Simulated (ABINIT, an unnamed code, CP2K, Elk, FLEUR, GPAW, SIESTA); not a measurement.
# LiF (Fm-3m, 2 atoms in the cell) computed with different codes at matched settings

Self-consistent single point.

```
CELL_PARAMETERS angstrom
      0.00000     2.01500     2.01500
      2.01500     0.00000     2.01500
      2.01500     2.01500     0.00000
ATOMIC_POSITIONS crystal
  Li 0.00000 0.00000 0.00000
  F  0.50000 0.50000 0.50000
```

Shared settings, as the unnamed code writes them: kpoints.mp_grid.grid = 7 7 7; scf.occupations.method = fermi_dirac; scf.occupations.width = 0.02 eV. Potentials and cutoffs stand in the table.

```tsv
code	model	gap on the mesh (eV)	cutoff
FLEUR	PBEsol, all-electron FLAPW (FLEUR), scalar-relativistic valence	9.197	Kmax 4.5 1/bohr
ABINIT	PBEsol, PAW (JTH v2.0 PBE PAW, files made for PBE)	8.879	24 Ha
CP2K	PBEsol, GPW, DZVP-MOLOPT-SR-GTH basis, GTH-PBE potentials (GTH_POTENTIALS)	8.843	grid 550 Ry
GPAW	PBEsol, GPAW PAW datasets PBEsol (made by gpaw-setup)	8.871	950 eV
unnamed code	PBEsol, default PAW files made with PBE	8.904	default
SIESTA	GGA PBEsol, numerical atomic orbitals DZP, PseudoDojo PBEsol standard norm-conserving potentials (rewritten from UPF to PSML)	8.834	grid 350 Ry
Elk	PBEsol, all-electron FP-LAPW, Elk's shipped species files, APW+lo basis with extra local orbitals	8.901	rgkmax 8
```

Gaps are read on the mesh.

The spread over the programs that give each value: gap on the mesh within 0.363 eV.

CP2K and SIESTA use small atom-centred bases, whose incompleteness enters pressures, forces and empty levels differently from a plane-wave cutoff. FLEUR and Elk treat all electrons, but the usual bases taken here (sphere radii, linearisation, local orbitals, empty states) were not tested for convergence, so the values are no reference for the others. In the pressure, CP2K (by 1.60) and SIESTA (by 1.72) lie more than 1 GPa from the median of the plane-wave programs. In the gap, FLEUR (by 0.319) lies more than 0.12 eV from the median of the plane-wave programs.

The starting cell has typed, rounded lattice constants, without a prior relaxation at this level.

Keys are those of the unnamed code.
